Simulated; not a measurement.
A self-consistent single point of LaScO3 (Pnma, 20 atoms in the cell) with the unnamed code.

Method of the run: PBEsol-D3BJ-ATM, PAW files made with PBE (plane waves; the unnamed code).

```yaml
crystal:
  lattice:
    - [5.66425, 0.00000, 0.00000]
    - [0.00000, 7.90781, 0.00000]
    - [0.00000, 0.00000, 5.54862]
  atoms:
    - { symbol: La, position: [0.95538, 0.25000, 0.01146] }
    - { symbol: La, position: [0.04462, 0.75000, 0.98854] }
    - { symbol: La, position: [0.54462, 0.75000, 0.51146] }
    - { symbol: La, position: [0.45538, 0.25000, 0.48854] }
    - { symbol: Sc, position: [0.50000, 0.00000, 0.00000] }
    - { symbol: Sc, position: [0.00000, 0.00000, 0.50000] }
    - { symbol: Sc, position: [0.00000, 0.50000, 0.50000] }
    - { symbol: Sc, position: [0.50000, 0.50000, 0.00000] }
    - { symbol: O, position: [0.53377, 0.25000, 0.89948] }
    - { symbol: O, position: [0.46623, 0.75000, 0.10052] }
    - { symbol: O, position: [0.96623, 0.75000, 0.39948] }
    - { symbol: O, position: [0.03377, 0.25000, 0.60052] }
    - { symbol: O, position: [0.29628, 0.94648, 0.70362] }
    - { symbol: O, position: [0.70372, 0.05352, 0.29638] }
    - { symbol: O, position: [0.20372, 0.05352, 0.20362] }
    - { symbol: O, position: [0.79628, 0.94648, 0.79638] }
    - { symbol: O, position: [0.79628, 0.55352, 0.79638] }
    - { symbol: O, position: [0.20372, 0.44648, 0.20362] }
    - { symbol: O, position: [0.70372, 0.44648, 0.29638] }
    - { symbol: O, position: [0.29628, 0.55352, 0.70362] }
```

Reference input (self-consistent single point, DFT, PBE, plane waves, PAW files): basis.ecutwfc = 30.9 Ry; kpoints.mp_grid.grid = 4 3 4; hamiltonian.xc = pbe; hamiltonian.pseudopotentials = {kind: paw} (the program's default PAW files); scf.occupations.method = fixed. This run's input differs from it in these lines:

Unnamed-code input:
```diff
@@ -33,3 +33,4 @@
 hamiltonian:
-  xc: pbe
+  xc: pbesol
+  dispersion: d3bjatm
   pseudopotentials:
```

Log, with long lists cut:

```
SCF iter   1: F=—  HF=-39868.310417 eV  |F-HF|=—  |Δ(HF+E_count)|=         —  Δρ=5.35e-2  dr2=5.66e0  ethr=3.10e-3  ⟨swp⟩=3.0  Hψ=5839  notcnv=0  defer=266
all-band conjugate gradients solve this SCF's bands
preconditioner: auto → Resta (q_TF=auto, 2.535 Å⁻¹)
SCF iter   2: F=—  HF=-39867.815694 eV  |F-HF|=—  |Δ(HF+E_count)|=   4.95e-1  Δρ=2.56e-2  dr2=1.69e0  ethr=3.10e-3  ⟨swp⟩=3.2  Hψ=2897  notcnv=0  defer=307
   [... lines left out ...]
SCF iter   6: F=—  HF=-39867.879112 eV  |F-HF|=—  |Δ(HF+E_count)|=   4.49e-4  Δρ=3.54e-4  dr2=2.49e-4  ethr=4.70e-7  ⟨swp⟩=2.0  Hψ=2765  notcnv=0  defer=324
SCF iter   7: F=—  HF=-39867.879063 eV  |F-HF|=—  |Δ(HF+E_count)|=   4.95e-5  Δρ=1.01e-4  dr2=1.89e-5  ethr=1.56e-7  ⟨swp⟩=2.0  Hψ=2633  notcnv=0  defer=320
SCF iter   8: F=—  HF=-39867.878827 eV  |F-HF|=—  |Δ(HF+E_count)|=   2.36e-4  Δρ=1.55e-5  dr2=6.12e-7  ethr=1.18e-8  ⟨swp⟩=2.0  Hψ=2829  notcnv=0  defer=309
SCF iter   9: F=-39867.878827 eV  HF=-39867.878827 eV  |F-HF|=3.42e-9  |Δ(HF+E_count)|=   1.47e-7  Δρ=3.17e-6  dr2=2.92e-8  ethr=6.25e-11  ⟨swp⟩=18.6  Hψ=12250  notcnv=0
SCF 1 converged in 9 iterations: F = -39867.878827 eV  dr2 = 2.92e-8
Free energy (F): -39867.878827 eV
Internal energy: -39867.878827 eV  (E = F + TS)
E sigma→0 (E₀):  -39867.878827 eV
Fermi energy:    10.701120 eV
--- Forces (eV/Å), atoms counted from 1 ---
  atom   1  La    -0.04454433    -0.00000000    -0.01351813
  atom   2  La     0.04454433     0.00000000     0.01351813
  atom   3  La     0.04454433    -0.00000000    -0.01351813
  atom   4  La    -0.04454433     0.00000000     0.01351813
  atom   5  Sc     0.00000000    -0.00000000     0.00000000
  atom   6  Sc     0.00000000     0.00000000     0.00000000
  atom   7  Sc     0.00000000    -0.00000000     0.00000000
  atom   8  Sc     0.00000000     0.00000000     0.00000000
  atom   9  O     -0.10709091    -0.00000000     0.09782373
   [... lines left out ...]
  atom  20  O     -0.05635984    -0.09016824     0.01987385
--- Stress (GPa, compression-positive) ---
        6.387775      -0.000000      -0.000000
       -0.000000       6.018093       0.000000
       -0.000000       0.000000       6.923255
  P = ⅓ Tr σ = 6.4430 GPa (64.430 kbar)
  The stress holds the Pulay correction. Without it, at fixed plane waves, as pw.x and ABINIT print it: P = 6.0995 GPa
```

The run converged in 9 iterations. Against the reference run the pressure goes from 16.24 to 6.44 GPa, the largest force goes from 0.172 to 0.145 eV/Å and the gap on the mesh goes from 4.091 to 4.030 eV.

The starting cell comes from a database of computed structures (which also holds hypothetical and non-ambient phases and stackings), without a prior relaxation at this level. Its lattice was rescaled by a random factor within 2.5 % of one. With a pressure of about 6 GPa the cell is away from its equilibrium volume at this level. The unnamed code's pressure includes its estimate of the finite-basis (Pulay) stress.
